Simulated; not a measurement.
## MgCl2 (R-3m, No. 166)

Level of theory: PBE (plane waves, PAW).

Settings: plane-wave cutoff 500 eV, 12×12×12 k mesh, Fermi–Dirac smearing 0.05 eV, scalar-relativistic PAW data made under PBE.

Cell (relaxed at this level):

```cif
data_Cl2Mg
_chemical_formula_sum 'Mg1 Cl2'
_space_group_name_H-M_alt 'P 1'
_space_group_IT_number 1
_cell_length_a 7.10037
_cell_length_b 7.10037
_cell_length_c 7.10037
_cell_angle_alpha 29.997
_cell_angle_beta 29.997
_cell_angle_gamma 29.997
loop_
_space_group_symop_operation_xyz
  'x, y, z'
loop_
_atom_site_label
_atom_site_type_symbol
_atom_site_fract_x
_atom_site_fract_y
_atom_site_fract_z
_atom_site_occupancy
Mg1 Mg 0.00000 0.00000 0.00000 1
Cl1 Cl 0.26582 0.26582 0.26582 1
Cl2 Cl 0.73418 0.73418 0.73418 1
```

```
Quantity                       Result
--------  ---------------------------
band gap  5.66 eV (on the SCF k mesh)
```

Measured, for comparison: band gap 7.5 eV (temperature not stated, no zero-point or thermal correction; as tabulated in Aguado et al. (1999), arXiv:cond-mat/9901145). Computed (rounded) less measured: band gap -1.84 eV.

Note: the relaxation could not lower the start's symmetry, so the cell can be a saddle point above a distorted one; the volume lies 21 % above that of the published cell; the cell has widely spaced layers and the level no dispersion term, so their spacing and the moduli can rest on weak binding.

The computed numbers hold no vibrational or temperature effects.

Cost on a shared machine: very roughly 2.9 core-minutes.
